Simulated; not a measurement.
Take ZrB2 (space group P6/mmm, No. 191; a = 3.1552 Å, c = 3.5062 Å; relaxed with 0.1 eV smearing) as the base.

Structures relaxed with the program, PBEsol, PAW, cutoff 420 eV, no SOC.

Base:

Simulated powder pattern, Cu Kα, λ = 1.54184 Å (kinematic, ideal powder, no thermal factors, no anomalous dispersion; the 10 strongest lines at most, above 2 %, up to 2θ = 90°):

| 2θ (°) | I/Imax (%) | hkl |
|---|---|---|
| 25.40 | 35 | (001) |
| 32.77 | 70 | (100) |
| 41.92 | 100 | (101) |
| 52.18 | 9.8 | (002) |
| 58.51 | 21 | (110) |
| 63.00 | 22 | (102) |
| 64.80 | 17 | (111) |
| 68.70 | 8.3 | (200) |
| 74.54 | 18 | (201) |
| 82.20 | 16 | (112) |

Perturbation: every lattice vector is stretched by 2.50 %, atoms relaxed at fixed cell.

Question: Where do the lines fall after the change?

Answer: 
Simulated powder pattern, Cu Kα, λ = 1.54184 Å (kinematic, ideal powder, no thermal factors, no anomalous dispersion; the 10 strongest lines at most, above 2 %, up to 2θ = 90°):

```tsv
2θ (°)	I/Imax (%)	hkl
24.77	34	(001)
31.95	70	(100)
40.85	100	(101)
50.81	9.9	(002)
56.95	21	(110)
61.29	22	(102)
63.04	17	(111)
72.43	18	(201)
79.79	16	(112)
88.84	11	(103)
```

The indices refer to the base's conventional cell; one index is shown for lines that coincide.

The cells carry an imposed strain or load. No phonon test of stability was made. The final runs are not spin-polarised.
